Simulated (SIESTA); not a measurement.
Troubleshooting SIESTA: a failed run on WSeS (P-3m1, 12 atoms in the cell). The aim is a self-consistent single point with DFT, LDA PW92, numerical atomic orbitals DZP, PseudoDojo LDA standard norm-conserving potentials (rewritten from UPF to PSML).

Cell that was meant: a = 3.2542 Å, b = 3.2542 Å, c = 36.9023 Å, α = 90.00°, β = 90.00°, γ = 120.00°.

Part of the input:

```
XC.authors                   PW92
PAO.BasisSize                DZP
PAO.EnergyShift              0.01 Ry
MeshCutoff                   300
%block kgrid.MonkhorstPack
    5   0   0  0.0
    0   5   0  0.0
```

The program printed (abridged):

```
reinit: Reading from file input.fdf

reinit: System Name: WSeS
reinit: System Label: siesta

coor:   Atomic-coordinates input format  =     Cartesian coordinates
coor:                                          (in Angstroms)

siesta: Atomic coordinates (Bohr) and species
siesta:     -0.00000   3.55039  50.08250  1        1
siesta:      3.07473   1.77519  19.65280  1        2
siesta:     -0.00000   3.55039   6.55233  1        3
siesta:      3.07473   1.77519  63.18297  1        4
siesta:     -0.00000   3.55039  66.40683  2        5
siesta:      3.07473   1.77519   3.32847  2        6
siesta:      3.07473   1.77519   9.77619  2        7
siesta:     -0.00000   3.55039  59.95911  2        8
siesta:     -0.00000   3.55039  22.57959  3        9
siesta:      3.07473   1.77519  47.15571  3       10
siesta:      3.07473   1.77519  53.01068  3       11
siesta:     -0.00000   3.55039  16.72462  3       12

siesta: System type = bulk

initatomlists: Number of atoms, orbitals, and projectors:     12   200   272

siesta: ******************** Simulation parameters ****************************
redata: Spin configuration                          = none
redata: Time-Reversal Symmetry                      = T
redata: Number of Atomic Species                    =        3
ERROR

FDF module: fdf_physical:  no unit specified for MeshCutoff

     File: fdf.F90
     Line:  2144
Note: The following floating-point exceptions are signalling: IEEE_INVALID_FLAG IEEE_OVERFLOW_FLAG
STOP Stopping Program
```

Problem. Read the log: what does the program object to, and what is the fix?

Solution. The fault is an energy without its unit. The key takes a value and a unit. To fix it, add the unit. The program stopped before any SCF iteration.

An input that runs soundly differs in these lines (not the only fix; some lines may just follow from the change or write a value another way):
```diff
-MeshCutoff                   300
+MeshCutoff                   300 Ry
```

With that input, the run converged in 16 iterations: free energy E − TS -22654.0293 eV; top of the valence band (on the code's own zero) -4.37 eV; gap on the k-point mesh 1.47 eV; pressure -3.79 GPa; largest force (vector length) 0.440 eV/Å (DFT, LDA PW92, numerical atomic orbitals DZP, PseudoDojo LDA standard norm-conserving potentials (rewritten from UPF to PSML)).

On the sound input: the starting cell comes from a database of computed structures (which also holds hypothetical and non-ambient phases and stackings), without a prior relaxation at this level. Spin-orbit coupling is off. The 5 × 5 × 1 k-point mesh misses the K point, where layers of WS2 and WSe2 have band edges, so the gap at this level can be clearly smaller than the one on the mesh. Values carry the incompleteness of an atom-centred basis. The cell holds a stack of two WSe2 and two WS2 layers with a wide vacuum gap between its repeats, so the pressure is an average over layers and vacuum, not that of a bulk crystal.
